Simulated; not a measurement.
Ga2Se3: pressure −1 GPa

Start from Ga₂Se₃ (space group Cc, No. 9; a = 6.6495 Å, b = 11.6492 Å, c = 6.6374 Å, α = 90.00°, β = 108.84°, γ = 90.00°).

It is then changed as follows: hydrostatic tension (pressure −1 GPa).

All numbers come from Kohn–Sham DFT with the PBEsol functional, run with PAW and 420 eV plane waves, scalar-relativistic without spin-orbit coupling. Settings: 6×6×6 k-points, 0.05 eV Fermi–Dirac smearing.

* **Volume per atom**: 25.15 Å³ (base 24.33 Å³)
* **Density**: 4.97 g/cm³ (base 5.14 g/cm³)
* **Shortest interatomic distance**: 2.349 Å (base 2.343 Å)
* **Enthalpy H = E + PV relative to the base's energy**: -0.15 eV/atom
* **Band gap**: 1.06 eV (base 1.08 eV)
* **Gap character**: direct at Γ (base direct at Γ)
* **Mean gap deformation potential ΔEg/Δln V**: -0.7 eV
* **Valence-band top at Γ (three highest levels, from the VBM)**: 0.00, -0.20, -0.52 eV (base 0.00, -0.21, -0.53 eV)
* **Valley order (the lowest conduction-band minima on the path, energy above the VBM, named in the base's zone)**: Γ 1.06 eV; L₂ (0, 1/2, 1/2) 1.53 eV; Y (1/2, 1/2, 0) 1.61 eV (base Γ 1.08 eV; L₂ (0, 1/2, 1/2) 1.49 eV; Y (1/2, 1/2, 0) 1.58 eV; V₂ (0, 1/2, 0) 2.34 eV)

Cost of the whole job for the changed cell (relaxation, final SCF and bands): about 13 core-minutes (a rough figure).

Load acts through the strain it causes; cell and atoms are relaxed under it. No phonon test of stability was made.
